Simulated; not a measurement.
# Pressure series in ScBi

Start from ScBi in the rock salt structure (space group Fm-3m, No. 225; a = 6.010 Å; a cell from a computed database, its experimental status unchecked).

Cell and atoms are relaxed at each pressure.

All numbers come from r2SCAN, spin-orbit coupling left out.

Notes on the quantities. enthalpy: H = E + PV relative to the base's energy.

```tsv
change	density	shortest interatomic distance	enthalpy
base	7.77 g/cm³	3.005 Å	–
pressure −2 GPa	7.51 g/cm³	3.040 Å	-0.34 eV/atom
pressure −1 GPa	7.64 g/cm³	3.022 Å	-0.17 eV/atom
pressure 0.9 GPa	7.87 g/cm³	2.992 Å	+0.15 eV/atom
pressure 2.1 GPa	8.01 g/cm³	2.974 Å	+0.35 eV/atom
pressure 4.5 GPa	___	___	+0.74 eV/atom
pressure 9 GPa	8.69 g/cm³	2.895 Å	+1.44 eV/atom
pressure 15 GPa	9.18 g/cm³	___	+2.32 eV/atom
pressure 22.5 GPa	9.72 g/cm³	___	+3.36 eV/atom
pressure 30 GPa	10.19 g/cm³	2.745 Å	+4.35 eV/atom
```

**Question.** Complete the table.

**Answer.** 
- pressure 4.5 GPa, density: 8.27 g/cm³
- pressure 4.5 GPa, shortest interatomic distance: 2.943 Å
- pressure 15 GPa, shortest interatomic distance: 2.842 Å
- pressure 22.5 GPa, shortest interatomic distance: 2.789 Å

Load acts through the strain it causes; cell and atoms are relaxed under it. No phonon test of stability was made. Competing high-pressure phases were not computed. All final runs are without spin polarisation.
